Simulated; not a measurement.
A periodic model of amorphous Si₁₂₀O₆₀:

```yaml
crystal:
  lattice:
    - [14.23976, 0.04754, 0.23449]
    - [0.04754, 15.84566, -0.29011]
    - [0.23449, -0.29011, 15.16956]
  atoms:
    - { symbol: Si, position: [0.83910, 0.82933, 0.38939] }
    - { symbol: Si, position: [0.78059, 0.05274, 0.55679] }
    - { symbol: Si, position: [0.45446, 0.70409, 0.53182] }
    - { symbol: Si, position: [0.86053, 0.46482, 0.37505] }
    - { symbol: Si, position: [0.57554, 0.53931, 0.30200] }
    - { symbol: Si, position: [0.70491, 0.36075, 0.80803] }
    - { symbol: Si, position: [0.48030, 0.97786, 0.15708] }
    - { symbol: Si, position: [0.13257, 0.50584, 0.15861] }
    - { symbol: Si, position: [0.60793, 0.38503, 0.30992] }
    - { symbol: Si, position: [0.17188, 0.34879, 0.28027] }
    - { symbol: Si, position: [0.72917, 0.38499, 0.40916] }
    - { symbol: Si, position: [0.83046, 0.66097, 0.21549] }
    - { symbol: Si, position: [0.06967, 0.36908, 0.16041] }
    - { symbol: Si, position: [0.80563, 0.51222, 0.01304] }
    - { symbol: Si, position: [0.94424, 0.44086, 0.23906] }
    - { symbol: Si, position: [0.63737, 0.41221, 0.53850] }
    - { symbol: Si, position: [0.89741, 0.53585, 0.13693] }
    - { symbol: Si, position: [0.80392, 0.73560, 0.89584] }
    - { symbol: Si, position: [0.77830, 0.20268, 0.56276] }
    - { symbol: Si, position: [0.96730, 0.42565, 0.48320] }
    - { symbol: Si, position: [0.90439, 0.08063, 0.02481] }
    - { symbol: Si, position: [0.10610, 0.89220, 0.11481] }
    - { symbol: Si, position: [0.11262, 0.94813, 0.53527] }
    - { symbol: Si, position: [0.13904, 0.31195, 0.70108] }
    - { symbol: Si, position: [0.28061, 0.90091, 0.09075] }
    - { symbol: Si, position: [0.28299, 0.45629, 0.11380] }
    - { symbol: Si, position: [0.45976, 0.27191, 0.62318] }
    - { symbol: Si, position: [0.03759, 0.55716, 0.05119] }
    - { symbol: Si, position: [0.17515, 0.92328, 0.90817] }
    - { symbol: Si, position: [0.04788, 0.54271, 0.30577] }
    - { symbol: Si, position: [0.18311, 0.47955, 0.36499] }
    - { symbol: Si, position: [0.18286, 0.64632, 0.49716] }
    - { symbol: Si, position: [0.06428, 0.31011, 0.40641] }
    - { symbol: Si, position: [0.90340, 0.25066, 0.65649] }
    - { symbol: Si, position: [0.34127, 0.67042, 0.63985] }
    - { symbol: Si, position: [0.14765, 0.83944, 0.31427] }
    - { symbol: Si, position: [0.05921, 0.18938, 0.64306] }
    - { symbol: Si, position: [0.50139, 0.84974, 0.74694] }
    - { symbol: Si, position: [0.14370, 0.06262, 0.85674] }
    - { symbol: Si, position: [0.47547, 0.40591, 0.51359] }
    - { symbol: Si, position: [0.50600, 0.55644, 0.02263] }
    - { symbol: Si, position: [0.62114, 0.97057, 0.45856] }
    - { symbol: Si, position: [0.27616, 0.27922, 0.77092] }
    - { symbol: Si, position: [0.59524, 0.63036, 0.51852] }
    - { symbol: Si, position: [0.83810, 0.21196, 0.79753] }
    - { symbol: Si, position: [0.90283, 0.51529, 0.87959] }
    - { symbol: Si, position: [0.36403, 0.87186, 0.34877] }
    - { symbol: Si, position: [0.46964, 0.09768, 0.39589] }
    - { symbol: Si, position: [0.29023, 0.80827, 0.22195] }
    - { symbol: Si, position: [0.68206, 0.81591, 0.33478] }
    - { symbol: Si, position: [0.26976, 0.36689, 0.97935] }
    - { symbol: Si, position: [0.56017, 0.69003, 0.81738] }
    - { symbol: Si, position: [0.22614, 0.93475, 0.41157] }
    - { symbol: Si, position: [0.59958, 0.55955, 0.14887] }
    - { symbol: Si, position: [0.13969, 0.51838, 0.80484] }
    - { symbol: Si, position: [0.94115, 0.66659, 0.83975] }
    - { symbol: Si, position: [0.92261, 0.61836, 0.63994] }
    - { symbol: Si, position: [0.29595, 0.66053, 0.20364] }
    - { symbol: Si, position: [0.48830, 0.88723, 0.59187] }
    - { symbol: Si, position: [0.51440, 0.13441, 0.73590] }
    - { symbol: Si, position: [0.34887, 0.58288, 0.06814] }
    - { symbol: Si, position: [0.39803, 0.05493, 0.58428] }
    - { symbol: Si, position: [0.11946, 0.05598, 0.69490] }
    - { symbol: Si, position: [0.83238, 0.61218, 0.36199] }
    - { symbol: Si, position: [0.76031, 0.58793, 0.68738] }
    - { symbol: Si, position: [0.54404, 0.70122, 0.02062] }
    - { symbol: Si, position: [0.30562, 0.80356, 0.79752] }
    - { symbol: Si, position: [0.92328, 0.40251, 0.64406] }
    - { symbol: Si, position: [0.23246, 0.66712, 0.91194] }
    - { symbol: Si, position: [0.73173, 0.86236, 0.95306] }
    - { symbol: Si, position: [0.70531, 0.07252, 0.00158] }
    - { symbol: Si, position: [0.66602, 0.84934, 0.17542] }
    - { symbol: Si, position: [0.65489, 0.88517, 0.81106] }
    - { symbol: Si, position: [0.28240, 0.23951, 0.60542] }
    - { symbol: Si, position: [0.04756, 0.46186, 0.92665] }
    - { symbol: Si, position: [0.02967, 0.88477, 0.97562] }
    - { symbol: Si, position: [0.05089, 0.49871, 0.66179] }
    - { symbol: Si, position: [0.32386, 0.14111, 0.79892] }
    - { symbol: Si, position: [0.64156, 0.28535, 0.61606] }
    - { symbol: Si, position: [0.01013, 0.15309, 0.92457] }
    - { symbol: Si, position: [0.02621, 0.91512, 0.25165] }
    - { symbol: Si, position: [0.11982, 0.09391, 0.42110] }
    - { symbol: Si, position: [0.54149, 0.16306, 0.08332] }
    - { symbol: Si, position: [0.94329, 0.21477, 0.35802] }
    - { symbol: Si, position: [0.41500, 0.99333, 0.29847] }
    - { symbol: Si, position: [0.71442, 0.71184, 0.77398] }
    - { symbol: Si, position: [0.92105, 0.95184, 0.44882] }
    - { symbol: Si, position: [0.56713, 0.41716, 0.97741] }
    - { symbol: Si, position: [0.67893, 0.07505, 0.74452] }
    - { symbol: Si, position: [0.39446, 0.29462, 0.05104] }
    - { symbol: Si, position: [0.68061, 0.69685, 0.13746] }
    - { symbol: Si, position: [0.89813, 0.80336, 0.24001] }
    - { symbol: Si, position: [0.91418, 0.71006, 0.45058] }
    - { symbol: Si, position: [0.66291, 0.31511, 0.17657] }
    - { symbol: Si, position: [0.24619, 0.61769, 0.34807] }
    - { symbol: Si, position: [0.46966, 0.53757, 0.73673] }
    - { symbol: Si, position: [0.47939, 0.56977, 0.42978] }
    - { symbol: Si, position: [0.97395, 0.05656, 0.34196] }
    - { symbol: Si, position: [0.32359, 0.41193, 0.82233] }
    - { symbol: Si, position: [0.87664, 0.04179, 0.21498] }
    - { symbol: Si, position: [0.87132, 0.93430, 0.99764] }
    - { symbol: Si, position: [0.32783, 0.33562, 0.19860] }
    - { symbol: Si, position: [0.10055, 0.33410, 0.99952] }
    - { symbol: Si, position: [0.82275, 0.90713, 0.15219] }
    - { symbol: Si, position: [0.67099, 0.65341, 0.37704] }
    - { symbol: Si, position: [0.68157, 0.43576, 0.08141] }
    - { symbol: Si, position: [0.81274, 0.46656, 0.75816] }
    - { symbol: Si, position: [0.78585, 0.65886, 0.02014] }
    - { symbol: Si, position: [0.14249, 0.22461, 0.50862] }
    - { symbol: Si, position: [0.80528, 0.20571, 0.27307] }
    - { symbol: Si, position: [0.04579, 0.75915, 0.16399] }
    - { symbol: Si, position: [0.47944, 0.29638, 0.35093] }
    - { symbol: Si, position: [0.79349, 0.24968, 0.42137] }
    - { symbol: Si, position: [0.26906, 0.10366, 0.66022] }
    - { symbol: Si, position: [0.09867, 0.51416, 0.50696] }
    - { symbol: Si, position: [0.95393, 0.68643, 0.05444] }
    - { symbol: Si, position: [0.03676, 0.74168, 0.93702] }
    - { symbol: Si, position: [0.13046, 0.65630, 0.24026] }
    - { symbol: Si, position: [0.05953, 0.78350, 0.43374] }
    - { symbol: Si, position: [0.61791, 0.53498, 0.62985] }
    - { symbol: O, position: [0.48420, 0.35065, 0.00938] }
    - { symbol: O, position: [0.21635, 0.03900, 0.39004] }
    - { symbol: O, position: [0.43526, 0.10990, 0.81472] }
    - { symbol: O, position: [0.13134, 0.74176, 0.50586] }
    - { symbol: O, position: [0.77854, 0.29088, 0.84918] }
    - { symbol: O, position: [0.21190, 0.86246, 0.82122] }
    - { symbol: O, position: [0.38616, 0.94981, 0.09801] }
    - { symbol: O, position: [0.46353, 0.80694, 0.52467] }
    - { symbol: O, position: [0.50336, 0.74355, 0.74334] }
    - { symbol: O, position: [0.54304, 0.73442, 0.91751] }
    - { symbol: O, position: [0.39970, 0.95175, 0.57535] }
    - { symbol: O, position: [0.17895, 0.61439, 0.83317] }
    - { symbol: O, position: [0.48802, 0.19177, 0.35601] }
    - { symbol: O, position: [0.10322, 0.95849, 0.64408] }
    - { symbol: O, position: [0.24157, 0.47127, 0.78322] }
    - { symbol: O, position: [0.76013, 0.13410, 0.79018] }
    - { symbol: O, position: [0.06084, 0.24061, 0.96311] }
    - { symbol: O, position: [0.58152, 0.93515, 0.55218] }
    - { symbol: O, position: [0.42459, 0.45704, 0.79155] }
    - { symbol: O, position: [0.42220, 0.49130, 0.47960] }
    - { symbol: O, position: [0.41128, 0.65812, 0.43691] }
    - { symbol: O, position: [0.80097, 0.13173, 0.01499] }
    - { symbol: O, position: [0.61970, 0.14513, 0.00312] }
    - { symbol: O, position: [0.39581, 0.86814, 0.79559] }
    - { symbol: O, position: [0.43789, 0.32669, 0.44982] }
    - { symbol: O, position: [0.40408, 0.32205, 0.27710] }
    - { symbol: O, position: [0.49106, 0.08358, 0.64170] }
    - { symbol: O, position: [0.61747, 0.89199, 0.38685] }
    - { symbol: O, position: [0.26122, 0.91016, 0.98244] }
    - { symbol: O, position: [0.72299, 0.03647, 0.64951] }
    - { symbol: O, position: [0.44068, 0.19754, 0.04889] }
    - { symbol: O, position: [0.61826, 0.38825, 0.87978] }
    - { symbol: O, position: [0.31201, 0.73068, 0.87148] }
    - { symbol: O, position: [0.70575, 0.81323, 0.73623] }
    - { symbol: O, position: [0.76482, 0.27044, 0.20017] }
    - { symbol: O, position: [0.56917, 0.05397, 0.42226] }
    - { symbol: O, position: [0.95075, 0.67582, 0.72996] }
    - { symbol: O, position: [0.51497, 0.59517, 0.81750] }
    - { symbol: O, position: [0.56651, 0.90525, 0.15485] }
    - { symbol: O, position: [0.14921, 0.72302, 0.96210] }
    - { symbol: O, position: [0.93535, 0.08561, 0.13029] }
    - { symbol: O, position: [0.47986, 0.23534, 0.72406] }
    - { symbol: O, position: [0.24822, 0.10942, 0.87590] }
    - { symbol: O, position: [0.07463, 0.04124, 0.50659] }
    - { symbol: O, position: [0.52186, 0.07077, 0.12758] }
    - { symbol: O, position: [0.02134, 0.88592, 0.49120] }
    - { symbol: O, position: [0.30033, 0.75114, 0.70210] }
    - { symbol: O, position: [0.28497, 0.60943, 0.98243] }
    - { symbol: O, position: [0.66495, 0.98893, 0.79904] }
    - { symbol: O, position: [0.25044, 0.63786, 0.58227] }
    - { symbol: O, position: [0.38237, 0.58976, 0.69384] }
    - { symbol: O, position: [0.65652, 0.31298, 0.72266] }
    - { symbol: O, position: [0.78544, 0.10792, 0.23730] }
    - { symbol: O, position: [0.58765, 0.23758, 0.14874] }
    - { symbol: O, position: [0.40501, 0.10063, 0.48796] }
    - { symbol: O, position: [0.44025, 0.37742, 0.61464] }
    - { symbol: O, position: [0.92104, 0.68366, 0.55607] }
    - { symbol: O, position: [0.88215, 0.99981, 0.54392] }
    - { symbol: O, position: [0.72652, 0.00590, 0.47413] }
    - { symbol: O, position: [0.92895, 0.18049, 0.85322] }
```

Methods: PBE, scalar-relativistic without spin-orbit coupling; r2SCAN, scalar-relativistic without spin-orbit coupling. Neutral PBE cell, which sets geometry, pressure and energy: sampling: a 2×2×2 Γ-centred mesh; Fermi-Dirac width 0.02 eV; no spin polarisation. The usual formal charges leave 360 electrons over, so the level spacing at the Fermi energy parts defect or band states and needn't be the band gap.

The cell was made by melting and quenching with the CHGNet potential and then relaxed with DFT. O atoms were pushed apart during the dynamics, to hinder bonds among them. The hot cell started wider than the set density and was brought back towards it in steps. It is the lowest in DFT energy of 8 quenches. It is a model cell: composition and starting density were chosen by hand, and all elements were melted together. No dispersion term was used. The quench was far faster than any real one, so the model tends to hold more defects than a real film. Values belong to this one cell and scatter from quench to quench. The volume was held where the preparation left it and the shape relaxed.

Give the pressure, the energy against reference phases and the spacing of the highest filled and lowest empty levels.


| Quantity | Value |
|---|---|
| Pressure on a 2×2×2 Γ-centred mesh | -1.60 GPa |
| Largest force and stress component on that mesh (the relaxation ran on the zone centre alone) | 0.13 eV/Å and 1.6 GPa |
| Energy relative to alpha cristobalite + silicon (lowest mix at this level among the phases computed, not always the ambient ones) | 0.383 eV/atom |
| Level spacing at the Fermi energy on a 2×2×2 Γ-centred mesh (PBE) | 0.26 eV |
| Level spacing at the Fermi energy at the zone centre (PBE) | 0.35 eV |
| Level spacing at the Fermi energy at the zone centre (r2SCAN) | 0.42 eV |
| Distance between the nearest levels spread over more than a fifth of the atoms or a third of the atoms of their main element (six at least) (PBE, zone centre) | 0.54 eV |

At PBE and the zone centre, how localised are the states just below and above the Fermi level (participation number: the atoms over which a state spreads)?

The highest filled state is spread over 31.4 atoms' worth, largest on Si30, with weights by element (charge in smoothed Voronoi cells) Si 0.94, O 0.06. The lowest empty state is spread over 38.5 atoms' worth, largest on Si43, with weights by element (charge in smoothed Voronoi cells) Si 0.91, O 0.09.

At PBE the highest filled state falls just short of a spread over a fifth of the atoms and the lowest empty one just passes it, so neither is clearly localised, and a cell of this size can't tell band-tail from band states here. The spacing is well above the smearing width of 0.02 eV, but it falls from 0.35 eV at the zone centre to 0.26 eV on the 2×2×2 mesh, so it is a value of this cell and mesh.

Cut-offs for bonds: Si-Si 2.60 Å, Si-O 2.02 Å, O-O 1.58 Å. Two cations that share two anions don't count as bonded, nor two that share one unless they lie closer than Si-Si 2.38 Å.

A PBE run started with 1 μB on atoms that lack a bond or may hold spare charge lost its moments; other starts weren't tried.
